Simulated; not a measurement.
## WSe2, element substitutions

Start from WSe2 in the 2H-MoS2 type structure (space group P6_3/mmc, No. 194; a = 3.300 Å, c = 13.147 Å; layered, stacked along the Cartesian z axis).

Each row replaces one element on all its sites; cell and atoms are relaxed.

The values are results of r2SCAN+rVV10, PAW, 500 eV (no spin-orbit coupling), earlier PAW set, not measurements.

| variant | shortest interatomic distance | c/a ratio |
|---|---|---|
| base | 4.781 bohr | 3.985 |
| W → Pt | 4.825 bohr | 3.133 |
| W → Sb | ___ | ___ |
| Se → Au | 5.321 bohr | 4.927 |

### Question
Some entries are withheld; estimate them.

### Answer

- W → Sb, shortest interatomic distance: 5.373 bohr
- W → Sb, c/a ratio: 3.150

Whether these cells are dynamically stable was not tested. As relaxed here, PtSe2, SbSe2 and WAu2 are hypothetical phases, not in the database extracts checked. The final runs are not spin-polarised. PtSe2, SbSe2 and WAu2 changed shape or symmetry markedly on relaxing and may have left the parent's structure type. PtSe2 and WAu2 have a high density of states at the Fermi level and may be magnetic at this level.
